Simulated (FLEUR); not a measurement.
A self-consistent single point of ZrSe2 (P-3m1, 3 atoms in the cell) with FLEUR.

Level of theory: PBE, all-electron FLAPW (FLEUR), scalar-relativistic valence with spin-orbit coupling in second variation (FLEUR).

```
CELL_PARAMETERS angstrom
      3.74293     0.00000     0.00000
     -1.87146     3.24147     0.00000
      0.00000     0.00000     6.28535
ATOMIC_POSITIONS crystal
  Zr 0.00000 0.00000 0.00000
  Se 0.66667 0.33333 0.75588
  Se 0.33333 0.66667 0.24412
```

Reference input (self-consistent single point, DFT, PBE, all-electron FLAPW (FLEUR), scalar-relativistic valence): Kmax = 4 1/bohr; GmaxXC = 20 1/bohr; xcFunctional = pbe; jspins = 1; l_soc = F; mode = hist; fermiSmearingEnergy = 0.00183747 Htr; mesh (inpgen div1-3) = 8 8 4; inpgen gamma flag = true; Gmax = 20 1/bohr; numbands = 0; maxIterBroyd = 15. This run's input differs from it in these lines:

```diff
@@ -16,2 +16,3 @@
 &kpt div1=8 div2=8 div3=4 gamma=t /
+&soc 0.0 0.0 /
 &end /
@@ -29,5 +30,5 @@
       <magnetism jspins="1"/>
-      <soc l_soc="F" theta="0.0" phi="0.0" spav="F"/>
+      <soc l_soc="T" theta="0.0" phi="0.0" spav="F"/>
       <expertModes spex="0" secvar="F"/>
-      <geometryOptimization l_f="T" forcealpha="1.0" forcemix="BFGS" epsdisp="0.00001" epsforce="0.00001"/>
+      <geometryOptimization l_f="F" forcealpha="1.0" forcemix="BFGS" epsdisp="0.00001" epsforce="0.00001"/>
       <ldaU l_linMix="F" mixParam="0.05" spinf="1.0"/>
```

Output (repeated stretches shortened):

```
 Iteration:     1   Distance:       6.75742907 me/bohr^3
 Iteration:     2   Distance:       6.17772128 me/bohr^3
 Iteration:     3   Distance:       2.85619319 me/bohr^3
 Iteration:     4   Distance:       1.91539652 me/bohr^3
 Iteration:     5   Distance:       1.02097508 me/bohr^3
   [... 10 lines left out ...]
 Iteration:    16   Distance:       0.00005483 me/bohr^3
 Iteration:    17   Distance:       0.00003204 me/bohr^3
 Iteration:    18   Distance:       0.00001116 me/bohr^3
 Iteration:    19   Distance:       0.00000447 me/bohr^3
 Run finished successfully
 Stop message:
   all done

[file out, last iteration]
             iter=     19
[...]
          total density-effective poten   -1.3640329812E+04
          total charge density-energy d   -2.9052748284E+02
 Updated energy parameters for spin:           1
[...]
 fermi energy and band-weighting factors:
   [... 14 lines left out ...]

[...]
FERMIE:
          first approx. to ef    (T=0)  :   0.248782 htr   (energy of the highest occ. eigenvalue)
          number of occ. states  (T=0)  :       2024
          first approx. to seigv (T=0)  : -72.646505 htr
          sum of weights of occ. states :  44.000000
          sum of semicore charge        :   0.000000 e
FERHIS:  Fermi-Energy by histogram:
          bandgap                     :   0.006984 htr
   [... lines left out ...]
          charge neutrality (T=0)     :   0.000000    (zero if the highest occ. eigenvalue is "entirely" occupied)
     EF_NEWTON:  Adjust Fermi-Energy by Newton-Method.
 Direct bandgap for spin            1 :    3.3927823635966747E-002  Htr
 ---->    free energy=                     -8459.8370550825 htr
   [... lines left out ...]
 TOTAL FORCE FOR ATOM TYPE=  2  X= -3.537   Y=  2.042   Z= -2.900
                       FX_TOT= 0.000000 FY_TOT= 0.000000 FZ_TOT=-0.289091
No new postions, force convergence required= 0.00001; max force distance= 0.00000
---->    distance of charge densities for spin  1                 it=   19:     0.000004 me/bohr**3
GENERALIZED ANDERSON MIXING: alpha=   0.05000 History-length=4
     ******* it= 19  is completed********
```

The run converged in 19 iterations. With l_f = F the force terms aren't all computed, so the "TOTAL FORCE" in the log is not the real force on Se (the reference run, with l_f = T, gives 0.76 eV/Å), and the line on force convergence says nothing about relaxation. Against the reference run the gap on the mesh goes from 0.346 to 0.190 eV.

The starting cell comes from a database of computed structures (which also holds hypothetical and non-ambient phases and stackings), without a prior relaxation at this level. Its lattice was rescaled by a random factor within 2.5 % of one. Values depend on the basis (sphere radii, cutoffs, local orbitals), which need not be converged.

Cost on one core of a shared machine: roughly 5 min.
